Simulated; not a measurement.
# A computed series for TaS2: stacking variants

Start from TaS2 (space group R3m, No. 160; a = 3.301 Å, c = 17.877 Å (hexagonal axes); a cell from a computed database, its experimental status unchecked; layered, stacked along the Cartesian z axis).

Each stacking is fully relaxed; a/√3 is a third of the long diagonal of a hexagonal layer's cell, and shifts in brackets are in units of the in-plane vectors.

Level of theory: PBE-D3(BJ)/PAW, no spin-orbit coupling, earlier PAW set.

Notes on the quantities. energy relative to the base: σ→0; to 0.01 eV only: unlike meshes or grids.

```csv
variant,shortest interatomic distance,energy relative to the base,density
base,246.5 pm,0.00 eV/atom,7.24 g/cm³
"two layers a cell, second turned by 180° and shifted by a/√3 one way, start P6_3/mmc",246.7 pm,0.00 eV/atom,7.16 g/cm³
"one layer a cell, next layer not shifted, start P-6m2",246.8 pm,+0.03 eV/atom,6.66 g/cm³
"two layers a cell, second turned by 180° and shifted by a/√3 the other way, start P6_3/mmc",246.8 pm,+0.03 eV/atom,6.66 g/cm³
"two layers a cell, second shifted by a/√3 one way, start P-6m2",246.7 pm,0.00 eV/atom,7.24 g/cm³
"two layers a cell, second turned by 180° and not shifted, start P6_3/mmc",246.7 pm,0.00 eV/atom,7.35 g/cm³
```

No phonon test of stability was made. The final runs are not spin-polarised. An odd electron count without spin: TaS2. TaS2 has a high density of states at the Fermi level and may be magnetic at this level.
